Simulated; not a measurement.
## Defect calculation: Ti_Al in wurtzite AlN

The numbers are results of PBE, PAW (plane waves to 420 eV), not measurements. The supercell holds 96 host sites (3×2×2 repeats of the eight-atom orthorhombic cell), with a 2×2×2 shifted k-point sampling for the final energies. Site at the start: the Al site. Energies of charged states are corrected for periodic images (point charge plus alignment at distant sites). Dielectric constants: PBE linear response of the host. Host gap at this level: 4.03 eV. A cell of this size leaves errors of a few tenths of an eV. Levels are measured in PBE's own, too narrow, gap. Spin–orbit coupling is left out, and no Hubbard U is applied to the open shells. Each state is the lowest found from its start.

Formation energies E_f are given with the Fermi level at the valence-band maximum. Chemical conditions: Al-rich (Δμ(Al) = 0.00 eV, Δμ(Ti) = -1.58 eV, bounded by TiAl3 (I4/mmm); only phases computed here count, gases as isolated molecules at 0 K); N-rich (Δμ(Al) = -2.74 eV, Δμ(Ti) = -3.43 eV, bounded by rock-salt TiN; only phases computed here count, gases as isolated molecules at 0 K). Reference phases: Al: fcc Al, Ti: hcp Ti.

```csv
charge,moment (μB),largest move off a lattice site (Å),image correction with alignment (eV),"E_f, Al-rich (eV)","E_f, N-rich (eV)",above the lowest spin state (eV)
+2*,fractional,0.04,–,–,–,0.00
+1,not spin-polarised,0.04,0.34,0.07,-0.82,0.00
0,1.0,0.13,0.00,3.14,2.25,0.00
−1†,2.0,0.27,0.11,–,–,0.00
−1‡,not spin-polarised,0.28,–,–,–,0.61
```

* At this level the carrier isn't localised at the defect: at charge +2 holes occupy the valence band. Such a state is shallow or no state of the defect, and this cell gives it no level.

† Not settled in this cell, so no level is given: charge −1: level within 0.1 eV of a band edge or past it.

‡ Without spin polarisation, a level is filled only in part.

Transition levels above the valence-band maximum: ε(+1/0) = 3.07 eV. On the lower envelope of the bound states, inside the gap: (+1/0) at 3.07 eV.

Flagged in the runs: a doubtful potential alignment, a host whose relaxation on this sampling wasn't shown to rest.
